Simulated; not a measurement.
```
CELL_PARAMETERS angstrom
      2.06590     1.19275     3.46391
     -2.06590     1.19275     3.46391
      0.00000    -2.38549     3.46391
ATOMIC_POSITIONS crystal
  Ge 0.76220 0.76220 0.76220
  Te 0.23780 0.23780 0.23780
```

Relaxed-ion tensors in this frame from the program, LDA functional, plane-wave PAW. Proper piezoelectric stress tensor e (C/m²):

```
 0.00   0.00   0.00   0.00   4.79  -0.09
-0.09   0.09   0.00   4.79   0.00   0.00
 0.02   0.02   2.53   0.00   0.00   0.00
```

The entries of 0.02 are too small for this run to resolve, in size or sign.

Stiffness C (GPa):

```
  113   21.3   30.0  -23.7    0.0    0.0
 21.3    113   30.0   23.7    0.0    0.0
 30.0   30.0   65.0    0.0    0.0    0.0
-23.7   23.7    0.0   43.0    0.0    0.0
  0.0    0.0    0.0    0.0   43.0  -23.7
  0.0    0.0    0.0    0.0  -23.7   46.0
```

The cell was generated from a structure type, relaxed within its symmetry, and need not be the phase found at ambient conditions. Spin-orbit coupling is not included.

Problem. Obtain the piezoelectric strain tensor d.

Solution. d = e S with S = C⁻¹, in pC/N:

```
  0.0    0.0    0.0    0.0    154   77.4
 38.9  -38.9    0.0    154    0.0    0.0
-10.8  -10.8   48.9    0.0    0.0    0.0
```
Away from Γ the polar cell without biaxial strain shows no imaginary mode on a 2×2×2 mesh.
